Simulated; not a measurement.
Consider a (001) superlattice of 6 layers of MgO and 6 of ScN (both in the rock salt type), in-plane lattice that of MgO strained by +2 %; the cell holds Mg6O6Sc6N6.

Calculation: PBE (plane waves to 420 eV, PAW). No spin–orbit coupling; PBE gaps are too small against experiment. Its k-point mesh 10×10×1, Fermi–Dirac width 0.01 eV.

Q: Predict its period and gap.

A: 
* **period**: 26.50 Å
* **in-plane lattice vector**: 3.068 Å
* **strain of bulk MgO held on this lattice, in plane and along the normal**: +2.00 %, then -1.27 %
* **PBE gap of the superlattice over the mesh and listed points off it**: under 0.05 eV, a closing that PBE's small gaps can cause
